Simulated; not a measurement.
# A computed series for Ag5Pb2O6: response to strain

Take Ag5Pb2O6 (space group P-31m, No. 162; a = 5.9148 Å, c = 6.4264 Å) as the base. Axes: x lies along a and z along c of the hexagonal cell.

Strains are applied to the cell and any free atomic positions relax; under biaxial strain the out-of-plane vector relaxes too.

Level of theory: Kohn–Sham DFT with the PBEsol functional, run with PAW and 420 eV plane waves, spin-orbit coupling left out.

Notes on the quantities. pressure: mean of the normal stresses, compression positive; energy relative to the base: free energy F.

```tsv
case	pressure	energy relative to the base	largest internal atomic displacement	shortest interatomic distance
base	0.0 GPa	0 meV/atom	–	2.099 Å
biaxial strain −1.39 %, plane normal [001], relaxed out of plane	1.4 GPa	–	–	2.109 Å
isotropic strain −4.78 %	24.0 GPa	+132 meV/atom	?	2.032 Å
tensor shear ε_yz = −0.63 %	0.0 GPa	+0.1 meV/atom	?	?
tensor shear ε_xz = −3.16 %	0.0 GPa	?	0.068 Å	2.094 Å
```

**Question.** What belongs in the blanks?

**Answer.** 
- isotropic strain −4.78 %, largest internal atomic displacement: 0.050 Å
- tensor shear ε_yz = −0.63 %, largest internal atomic displacement: 0.015 Å
- tensor shear ε_yz = −0.63 %, shortest interatomic distance: 2.097 Å
- tensor shear ε_xz = −3.16 %, energy relative to the base: +1.7 meV/atom

Without a gap, meshes like the base's 8×8×6 leave anisotropic stresses uncertain by several tenths of a GPa, and small strain energies with them. Stability against distortions was not tested. No Hubbard U is applied. All final runs are without spin polarisation. An odd electron count without spin: Ag5Pb2O6.
